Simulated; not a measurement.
**A computed series for MgO: response to strain**

The parent structure is MgO in the rock salt structure (space group Fm-3m, No. 225; a = 4.254 Å). Axes: x, y, z lie along the cube axes.

Strains are applied to the cell and any free atomic positions relax.

Computed with PBE (plane waves to 420 eV, PAW, no spin-orbit coupling).

Candidates:
(a) uniaxial strain ε_zz = −1.00 %
(b) uniaxial strain ε_zz = −1.50 %
(c) uniaxial strain ε_zz = +1.50 %

For the base:

| Quantity | Result |
|---|---|
| Band gap | 4.46 eV |

**Question.** Order them by band gap, lowest first.

**Answer.** (c) uniaxial strain ε_zz = +1.50 % (4.30 eV), (a) uniaxial strain ε_zz = −1.00 % (4.55 eV), (b) uniaxial strain ε_zz = −1.50 % (4.59 eV)

Gaps are read on the SCF mesh and a high-symmetry path. No phonon test of stability was made.

The program is a code for electronic structure.
